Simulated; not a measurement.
The parent structure is NbN in the rock salt structure (space group Fm-3m, No. 225; a = 4.412 Å; relaxed with 0.1 eV smearing). Axes: x, y, z lie along the cube axes.

All numbers come from DFT with r2SCAN, PAW potentials and a 500 eV plane-wave cutoff, scalar-relativistic without spin-orbit coupling, earlier PAW set.

A first run, uniaxial strain ε_yy = +1.13 %, gives secant values C11 ≈ 640 GPa and C12 ≈ 140 GPa from its stress. A second run applies isotropic strain −1.90 %.

Question: What does linear elasticity predict for the bulk modulus −ΔP/(ΔV/V₀) in the second run, and what does the run give?

Answer: Linear elasticity: (C11 + 2 C12)/3 = 310 GPa. The run gives 380 GPa; any difference comes from nonlinear terms at these strains and numerical noise.

Stability against distortions was not tested. The final runs are not spin-polarised.
